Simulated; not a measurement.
Unnamed-code run on the (111) slab of Pd (cut from a parent of space group no. 225; 20 atoms in the cell): self-consistent single point.

Level of theory: PBE, PAW files (plane waves; the unnamed code).

The change in words: lattice scaled in the plane by 1.015. Reference geometry:
```
Pd
1.0
    5.61801     0.00000     0.00000
    2.80900     4.86534     0.00000
    0.00000     0.00000    21.04660
Pd
20
Direct
  0.83333   0.83333   0.28508
  0.33333   0.33333   0.28508
  0.83333   0.33333   0.28508
  0.33333   0.83333   0.28508
  0.50000   0.50000   0.39254
  0.00000   0.00000   0.39254
  0.50000   0.00000   0.39254
  0.00000   0.50000   0.39254
  0.16667   0.16667   0.50000
  0.66667   0.66667   0.50000
  0.16667   0.66667   0.50000
  0.66667   0.16667   0.50000
  0.83333   0.83333   0.60746
  0.33333   0.33333   0.60746
  0.83333   0.33333   0.60746
  0.33333   0.83333   0.60746
  0.50000   0.50000   0.71492
  0.00000   0.00000   0.71492
  0.50000   0.00000   0.71492
  0.00000   0.50000   0.71492
```

Reference input (self-consistent single point, DFT, PBE, plane waves, PAW files): basis.ecutwfc = 420 eV; kpoints.mp_grid.grid = 6 6 1; hamiltonian.xc = pbe; hamiltonian.pseudopotentials = {kind: paw} (the program's default PAW files); scf.occupations.method = methfessel_paxton; scf.occupations.width = 0.1 eV. This run's input differs from it in these lines:

```diff
@@ -3,4 +3,4 @@
   lattice:
-    - [5.618012, 0.000000, 0.000000]
-    - [2.809005, 4.865340, 0.000000]
+    - [5.702282, 0.000000, 0.000000]
+    - [2.851140, 4.938320, 0.000000]
     - [0.000000, 0.000000, 21.046600]
```

Log, with long lists cut:

```
SCF iter   1: F=—  HF=-139472.556894 eV  |F-HF|=—  |Δ(HF+E_count)|=         —  Δρ=1.15e-1  dr2=1.03e2  ethr=3.10e-3  ⟨swp⟩=6.0  Hψ=5401  notcnv=0  defer=46
all-band conjugate gradients solve this SCF's bands
preconditioner: auto → LDOS
SCF iter   2: F=—  HF=-139481.011615 eV  |F-HF|=—  |Δ(HF+E_count)|=    8.45e0  S|Δr|=    0.00e0  Δρ=1.42e-1  dr2=1.17e2  ethr=3.10e-3  ⟨swp⟩=3.9  Hψ=3894  notcnv=0  defer=161
   [... lines left out ...]
SCF iter  13: F=—  HF=-139452.926159 eV  |F-HF|=—  |Δ(HF+E_count)|=   1.63e-7  S|Δr|=    0.00e0  Δρ=7.10e-6  dr2=4.98e-7  ethr=6.05e-10  ⟨swp⟩=2.0  Hψ=2074  notcnv=0  defer=171
SCF iter  14: F=—  HF=-139452.926159 eV  |F-HF|=—  |Δ(HF+E_count)|=   2.70e-8  S|Δr|=    0.00e0  Δρ=3.12e-6  dr2=1.61e-7  ethr=1.38e-10  ⟨swp⟩=2.0  Hψ=1890  notcnv=0  defer=171
SCF iter  15: F=-139452.926158 eV  HF=-139452.926159 eV  |F-HF|=4.65e-8  |Δ(HF+E_count)|=   7.74e-9  S|Δr|=    0.00e0  Δρ=1.12e-6  dr2=5.22e-8  ethr=2.78e-11  ⟨swp⟩=13.4  Hψ=6602  notcnv=0
SCF 1 converged in 15 iterations: F = -139452.926158 eV  dr2 = 5.22e-8
Stability not checked (fill_not_monotonic)
Free energy (F): -139452.926158 eV
Internal energy: -139452.896163 eV  (E = F + TS)
E sigma→0 (E₀):  -139452.918660 eV
Entropy (-TS):   -0.029995 eV (-1.500 meV/atom)
Fermi energy:    7.124224 eV
--- Forces (eV/Å), atoms counted from 1 ---
  atom   1  Pd    -0.00000000     0.00000000     0.15675462
  atom   2  Pd    -0.00000000     0.00000000     0.15675462
  atom   3  Pd    -0.00000000    -0.00000000     0.15675462
  atom   4  Pd    -0.00000000     0.00000000     0.15675462
   [... lines left out ...]
  atom  20  Pd     0.00000000    -0.00000000    -0.15675462
--- Stress (GPa, compression-positive) ---
       -5.510085      -0.000000      -0.000000
        0.000000      -5.510085       0.000000
        0.000000      -0.000000      -2.070522
  P = ⅓ Tr σ = -4.3636 GPa (-43.636 kbar)
  The stress holds the Pulay correction. Without it, at fixed plane waves, as pw.x and ABINIT print it: P = -4.3894 GPa
```

The run converged in 15 iterations. Against the reference run the free energy goes up by 24.2 meV/atom and the largest force goes from 0.098 to 0.157 eV/Å.

The starting cell comes from a database of computed structures (which also holds hypothetical and non-ambient phases and stackings), without a prior relaxation at this level. The slab is cut from that crystal, and its faces are unrelaxed. Its lattice was rescaled in the plane by a random factor within 2.5 % of one. For this run, on top of that: lattice scaled in the plane by 1.015. Spin polarisation is off.

Cost on one core of a shared machine: roughly 50 s.

Keys are those of the unnamed code.
